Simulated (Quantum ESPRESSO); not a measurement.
Input and output of a self-consistent single point for AgGaS₂ (I-42d, 8 atoms in the cell) (Quantum ESPRESSO).

Computed with PBE-D2, PSlibrary PAW (PBE) pseudopotentials (plane waves; Quantum ESPRESSO 7.5).

```yaml
crystal:
  lattice:
    - [-2.88000, 2.88000, 5.15000]
    - [2.88000, -2.88000, 5.15000]
    - [2.88000, 2.88000, -5.15000]
  atoms:
    - { symbol: Ga, position: [0.50000, 0.50000, 0.00000] }
    - { symbol: Ga, position: [0.25000, 0.75000, 0.50000] }
    - { symbol: Ag, position: [0.00000, 0.00000, 0.00000] }
    - { symbol: Ag, position: [0.75000, 0.25000, 0.50000] }
    - { symbol: S, position: [0.87500, 0.83500, 0.46000] }
    - { symbol: S, position: [0.16500, 0.62500, 0.04000] }
    - { symbol: S, position: [0.37500, 0.41500, 0.54000] }
    - { symbol: S, position: [0.58500, 0.12500, 0.96000] }
```

Reference input (self-consistent single point, DFT, PBE, plane waves, PSlibrary PAW (PBE) pseudopotentials): ecutwfc = 70 Ry; ecutrho = 420 Ry; occupations = smearing; smearing = gauss; degauss = 0.0036749 Ry; K_POINTS = automatic 6 6 6 0 0 0; conv_thr = 1e-10 Ry. This run's input differs from it in these lines:

```diff
@@ -17,2 +17,3 @@
   degauss = 0.0036749
+  vdw_corr = 'grimme-d2'
 /
```

Log, with long lists cut:

```
     Self-consistent Calculation

     iteration #  1     ecut=    70.00 Ry     beta= 0.70

     Threshold (ethr) on eigenvalues was too large:
     Diagonalizing with lowered threshold

     total energy              =   -1531.96747411 Ry
     estimated scf accuracy    <       0.26357427 Ry

     iteration #  2     ecut=    70.00 Ry     beta= 0.70

     total energy              =   -1532.05235097 Ry
     estimated scf accuracy    <       0.11090020 Ry

     iteration #  3     ecut=    70.00 Ry     beta= 0.70

     total energy              =   -1532.08413163 Ry
     estimated scf accuracy    <       0.00893096 Ry

   [... 7 blocks of this kind left out ...]

     iteration # 11     ecut=    70.00 Ry     beta= 0.70

     total energy              =   -1532.10055682 Ry
     estimated scf accuracy    <          5.9E-09 Ry

     iteration # 12     ecut=    70.00 Ry     beta= 0.70
     End of self-consistent calculation

     the Fermi energy is     6.8001 ev

!    total energy              =   -1532.10055682 Ry
     estimated scf accuracy    <          5.3E-11 Ry
     smearing contrib. (-TS)   =      -0.00000000 Ry
     internal energy E=F+TS    =   -1532.10055682 Ry

     Dispersion Correction     =      -0.16518703 Ry

     convergence has been achieved in  12 iterations

     Forces acting on atoms (cartesian axes, Ry/au):

     atom    1 type  1   force =     0.00000000    0.00000000    0.00000000
     atom    2 type  1   force =    -0.00000000    0.00000000   -0.00000000
     atom    3 type  2   force =     0.00000000    0.00000000   -0.00000000
     atom    4 type  2   force =     0.00000000    0.00000000    0.00000000
     atom    5 type  3   force =     0.00948061    0.00000000    0.00000000
   [... lines left out ...]

     Total force =     0.018961     Total SCF correction =     0.000002

          total   stress  (Ry/bohr**3)                   (kbar)     P=      -11.02
  -0.00007795   0.00000000  -0.00000000          -11.47        0.00       -0.00
  -0.00000000  -0.00007795   0.00000000           -0.00      -11.47        0.00
  -0.00000000   0.00000000  -0.00006878           -0.00        0.00      -10.12

   JOB DONE.
```

The run converged in 12 iterations. Against the reference run the pressure goes from 2.63 to -1.10 GPa, the largest force goes from 0.274 to 0.244 eV/Å and the gap on the mesh stays at 1.130 eV.

The starting cell has typed, rounded lattice constants, without a prior relaxation at this level.

Cost on one core of a shared machine: roughly 10 min.
